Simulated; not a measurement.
## The 1x1 (100) surface of cubic SrTiO3 (a phase of room or higher temperature, not the 0 K ground state) (cut with top plane 2 O + Ti)

Host crystal: cubic SrTiO3, with a band gap (PBE, scalar-relativistic without spin-orbit coupling).

Level of theory: PBE (plane waves to 420 eV, PAW).

Slab: 13 atoms, 7.8 Å thick at the start (thin: gaps and levels are the slab's own); k 6x6x1, smearing 0.01 eV, dipole-corrected; 5 atoms held, the rest relaxed; held to the start's symmetry, so lower structures may exist; no spin, no spin-orbit, no U.

| Property | Value |
|---|---|
| gap of the slab on its k-mesh | 1.16 eV |
| highest filled level below the top vacuum level | 5.29 eV |
| caution | the clean host was not checked against rearrangement in a larger or rattled cell |
| cost | roughly 40 core-seconds |
